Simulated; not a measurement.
Consider Ag$_{2}$O (space group Pn-3m, No. 224; a = 4.812 Å). Axes: x, y, z lie along the cube axes.

Calculations: PBE, spin-orbit coupling left out.

Strains are applied to the cell and any free atomic positions relax.

One change was made to it. Results:

The energy goes up by 2.5 meV/atom; the pressure (mean of the normal stresses, compression positive) goes from zero to 1.8 GPa; the shortest interatomic distance drops by 0.017 Å to 2.067 Å.

Problem. Which of these changes matches the shifts?
(A) uniaxial strain ε_zz = −0.60 %
(B) uniaxial strain ε_zz = −2.40 %
(C) uniaxial strain ε_zz = −1.20 %

Solution. B, uniaxial strain ε_zz = −2.40 %. For comparison, the energy relative to the base in the other runs: uniaxial strain ε_zz = −0.60 % gives +0.1 meV/atom; uniaxial strain ε_zz = −1.20 % gives +0.6 meV/atom.

Stability against distortions was not tested. No Hubbard U is applied, and correlation can decide whether such a compound is a metal. The final runs are not spin-polarised.
